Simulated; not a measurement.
The reference is V in the bcc (W type) structure (space group Im-3m, No. 229; a = 2.959 Å).

The other end (x = 1) is Ta in the bcc (W type) structure (space group Im-3m, No. 229): 17.68 Å³/atom, gap zero.

Computed with plane-wave PAW DFT at the PBEsol level (unnamed code 420 eV), scalar-relativistic without spin-orbit coupling.

For the base:

The shortest interatomic distance is 2.562 Å and the band gap is zero.

Now apply this change: Ta replaces 25.0 % of the V, ordered in a cell of 4 atoms (starting symmetry P4/mmm) and fully relaxed.

Tabulated Pauling electronegativity and covalent radius: V 1.63, 1.53 Å; Ta 1.50, 1.70 Å.

Starting cell:

```
CELL_PARAMETERS angstrom
      0.00000    -3.04604     0.00000
      0.00000     0.00000    -3.04604
      6.09208     0.00000     0.00000
ATOMIC_POSITIONS crystal
  Ta 0.00000 0.00000 0.00000
  V  0.50000 0.50000 0.75000
  V  0.00000 0.00000 0.50000
  V  0.50000 0.50000 0.25000
```

### Question
Predict the new shortest interatomic distance, mixing energy, deviation of the volume from the linear and band gap.

### Answer
The shortest interatomic distance increases by 0.018 Å to 2.580 Å; the mixing energy amounts to +0.03 eV/atom (to 0.01 eV only: unlike meshes or grids); the deviation of the volume from the linear (Vegard-type) interpolation amounts to +0.3 %; the band gap stays zero.

These are small ordered cells, not random alloys; other orderings at the same x differ. Stability against distortions was not tested. Seeded moments were not kept for x(Ta) = 0.25, 4 atoms, P4/mmm and the base. The final runs are not spin-polarised.
